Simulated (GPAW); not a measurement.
GPAW run on Li (P6_3/mmc, 4 atoms in the cell): self-consistent single point

Computed with PBE, GPAW PAW datasets PBE (gpaw-data 1.0.1) (plane waves; GPAW).

The input file:

```python
from ase import Atoms
from ase.units import GPa
from gpaw import GPAW

atoms = Atoms(['Li', 'Li', 'Li', 'Li'],
              cell=[[3.085975, 0.000000, 0.000000],
                    [-1.542987, 2.672533, 0.000000],
                    [0.000000, 0.000000, 10.389886]],
              positions=[[0.000000, 0.000000, 0.000000],
                         [0.000000, 0.000000, 5.194943],
                         [-0.000001, 1.781690, 2.597472],
                         [1.542989, 0.890843, 7.792415]],
              pbc=True)

calc = GPAW(mode={'name': 'pw', 'ecut': 550},
            xc='PBE',
            kpts={'size': (16, 16, 5), 'gamma': True},
            occupations={'name': 'fermi-dirac', 'width': 0.1},
            nbands=-10,
            convergence={'density': 1e-05, 'energy': 1e-05},
            symmetry={'symmorphic': False, 'tolerance': 0.0005},
            maxiter=100,
            txt='-')

atoms.calc = calc

energy = atoms.get_potential_energy()
print('Energy (eV):', round(energy, 6))
forces = atoms.get_forces()
print('Forces (eV/Ang):')
print(forces.round(5))
stress = atoms.get_stress()
print('Stress (GPa, Voigt):', (stress / GPa).round(4))
```

Output (repeated stretches shortened):

```
Input parameters:
  convergence: {density: 1e-05,
                energy: 1e-05}
  kpts: {gamma: True,
         size: (16, 16, 5)}
  maxiter: 100
  mode: {ecut: 550,
         name: pw}
  nbands: -10
  occupations: {name: fermi-dirac,
                width: 0.1}
  symmetry: {symmorphic: False,
             tolerance: 0.0005}
  xc: PBE

species:
  Li:
    name: Lithium
    Z: 3.0
    valence: 1
    core: 2
    charge: 0.0
    file: Li.PBE.gz

    # Using partial waves for Li as LCAO basis

Reference energy: -811.151281  # eV

Spin-paired calculation

Convergence criteria:
 Maximum [total energy] change in last 3 cyles: 1e-05 eV / valence electron
 Maximum integral of absolute [dens]ity change: 1e-05 electrons / valence electron
 Maximum integral of absolute [eigenst]ate change: 4e-08 eV^2 / valence electron
 Maximum number of scf [iter]ations: 100

Symmetries present (total): 24
Symmetries with fractional translations: 12
1280 k-points: 16 x 16 x 5 Monkhorst-Pack grid + [1/32,1/32,0.000000]
90 k-points in the irreducible part of the Brillouin zone
       k-points in crystal coordinates                weights
   0:     0.00000000    0.00000000    0.00000000          1/1280
   1:     0.00000000    0.00000000    0.20000000          2/1280
   2:     0.00000000    0.00000000    0.40000000          2/1280
   [... 7 lines left out ...]
          ...
  89:     0.50000000    0.50000000    0.40000000          6/1280

Wave functions: Plane wave expansion
  Cutoff energy: 550.000 eV
  Number of coefficients (min, max): 2479, 2532
  Pulay-stress correction: 0.000000 eV/Ang^3 (de/decut=0.000000)

Occupation numbers: Fermi-Dirac:
  width: 0.1000  # eV

Eigensolver

Densities:
  Coarse grid: 18*18*60 grid
  Fine grid: 36*36*120 grid
  Total Charge: 0.000000

Density mixing:
  Method: separate
  Backend: pulay
  Linear mixing parameter: 0.05
  old densities: 5
  Damping of long wavelength oscillations: 50

Hamiltonian:
  XC and Coulomb potentials evaluated on a 36*36*120 grid
  External potential:
    NoExternalPotential

XC parameters: PBE with 2 nearest neighbor stencil

Number of atoms: 4
Number of atomic orbitals: 16
Number of bands in calculation: 12
Number of valence electrons: 4
Bands to converge: occupied

Density initialized from atomic densities
  12 bands from LCAO basis set

Atomic positions and initial magnetic moments

Positions:
   0 Li     0.000000    0.000000    0.000000    ( 0.0000,  0.0000,  0.0000)
   1 Li     0.000000    0.000000    5.194943    ( 0.0000,  0.0000,  0.0000)
   2 Li    -0.000001    1.781690    2.597472    ( 0.0000,  0.0000,  0.0000)
   3 Li     1.542989    0.890843    7.792415    ( 0.0000,  0.0000,  0.0000)

Unit cell:
           periodic     x           y           z      points  spacing
  1. axis:    yes    3.085975    0.000000    0.000000    18     0.1485
  2. axis:    yes   -1.542987    2.672533    0.000000    18     0.1485
  3. axis:    yes    0.000000    0.000000   10.389886    60     0.1732

  Lengths:   3.085975   3.085975  10.389886
  Angles:   90.000000  90.000000 119.999990

Effective grid spacing dv^(1/3) = 0.1640

     iter     time        total  log10-change:
                         energy   eigst   dens
iter:   1 --:--:--    -7.639118
iter:   2 --:--:--    -7.639042   -1.76  -1.27
iter:   3 --:--:--    -7.929822   -2.11  -1.26
iter:   4 --:--:--    -7.599874   -1.72  -0.79
iter:   5 --:--:--    -7.599194   -3.62  -2.61
iter:   6 --:--:--    -7.599176   -4.84  -2.25
iter:   7 --:--:--    -7.599173c  -6.61  -3.32
iter:   8 --:--:--    -7.599174c  -7.06  -2.98
iter:   9 --:--:--    -7.599172c  -7.73c -3.91
iter:  10 --:--:--    -7.599172c  -7.36  -4.21
iter:  11 --:--:--    -7.599172c  -9.67c -4.07
iter:  12 --:--:--    -7.599172c -10.50c -5.39c

Converged after 12 iterations.

Dipole moment: (0.000000, -0.000000, 0.000001) |e|*Ang

Energy contributions relative to reference atoms: (reference = -811.151281)

Kinetic:         +6.310744
Potential:       -5.610470
External:        +0.000000
XC:              -8.239807
Entropy (-ST):   -0.062175
Local:           -0.028552
SIC:             +0.000000
--------------------------
Free energy:     -7.630259
Extrapolated:    -7.599172

Showing only first 2 kpts
 Kpt  Band  Eigenvalues  Occupancy
  0     0     -3.29285    2.00000
  0     1     -2.24222    2.00000
  0     2     -2.24179    2.00000
  0     3      0.06100    1.57428

  1     0     -3.25065    2.00000
  1     1     -2.61868    2.00000
  1     2     -1.78729    2.00000
  1     3     -0.18398    1.95438

Fermi level: 0.19177

No gap
No difference between direct/indirect transitions
Energy (eV): -7.599172

Forces in eV/Ang:
  0 Li   -0.00000    0.00000    0.00000
  1 Li   -0.00000    0.00000    0.00000
  2 Li    0.00000   -0.00000    0.00000
  3 Li   -0.00000    0.00000   -0.00000

Stress tensor:
     0.002933    -0.000000     0.000000
    -0.000000     0.002933     0.000000
     0.000000     0.000000     0.007104
Stress (GPa, Voigt): [ 0.4699  0.4699  1.1382  0.      0.     -0.    ]
```

The run converged in 12 iterations. GPAW prints stress with tension positive.

The starting cell comes from a database of computed structures (which also holds hypothetical and non-ambient phases and stackings), without a prior relaxation at this level. Its lattice was rescaled by a random factor within 2.5 % of one.
